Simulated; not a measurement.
The reference is CdTe in the zinc blende structure (space group F-43m, No. 216; a = 6.618 Å).

Computed with PBE/PAW, no spin-orbit coupling.

For the base:

| Quantity | Value |
|---|---|
| Valley order | Γ 0.59 eV; L along ⟨111⟩ 1.76 eV |

Now apply this change: electron doping at 2.0×10^21 cm⁻³ (0.145 per cell), with a uniform compensating background at fixed cell and a 300 K Fermi–Dirac width.

### Question
What happens to the Fermi level from band edge and valley order?

### Answer
The Fermi level relative to the doped band's edge (positive inside the band; to 0.05 eV) is +1.45 eV; the valley order (the lowest conduction-band minima on the path, energy above the VBM, named in the base's zone) changes from Γ 0.59 eV; L along ⟨111⟩ 1.76 eV to Γ 0.55 eV; L along ⟨111⟩ 1.72 eV.

Carriers are added with a uniform compensating background; total energy and stress of such cells depend on the potential's zero and are not compared; many-body gap narrowing is missing at this level. Spin-orbit coupling, missing from the scalar runs, can matter with Te. Band values are those at the edges of the band gap. No phonon test of stability was made.
